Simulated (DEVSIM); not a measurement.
System: TiN/AlN/p-GaSb capacitor, at 300 K.

```tsv
layer (left to right)	material	thickness (nm)	Na (cm⁻³)
1	AlN	24.0	-
2	GaSb	840	5.1e17
```

Metal gate on the left, work function 4.7 eV. Fixed charge at the semiconductor interface 3.2e10 cm⁻² (in units of +e); no interface traps.

Constants are typed, rounded textbook-type inputs, not results; the design itself was drawn at random and stands for no fabricated device. Values at 300 K.

| parameter | AlN | GaSb |
|---|---|---|
| gap (eV) | 6.1 | 0.726 |
| affinity (eV) | 1.9 | 4.06 |
| permittivity | 8.5 | 15.7 |
| Nc (cm⁻³) | - | 2.1e17 |
| Nv (cm⁻³) | - | 1.8e19 |

Model (solved in DEVSIM): 1D Poisson equation in equilibrium, Boltzmann statistics, complete ionisation; no quantum confinement or tunnelling. Metal contacts follow the ideal Schottky-Mott rule: no Fermi-level pinning, no interface dipoles.

The AlN thickness was swept, all else fixed.

| AlN thickness (μm) | minimum of the low-frequency capacitance (μF/cm²) | capacitance of the dielectric stack (μF/cm²) |
|---|---|---|
| 0.0096 | 0.234 | 0.784 |
| 0.013 | 0.214 | 0.579 |
| 0.017 | 0.193 | 0.443 |
| 0.02 | 0.179 | 0.376 |
| 0.024 | 0.163 | 0.314 |
| 0.029 | 0.147 | 0.260 |

From the first row to the last the minimum of the low-frequency capacitance goes from 0.234 to 0.147. From the first row to the last the capacitance of the dielectric stack goes from 0.784 to 0.260.
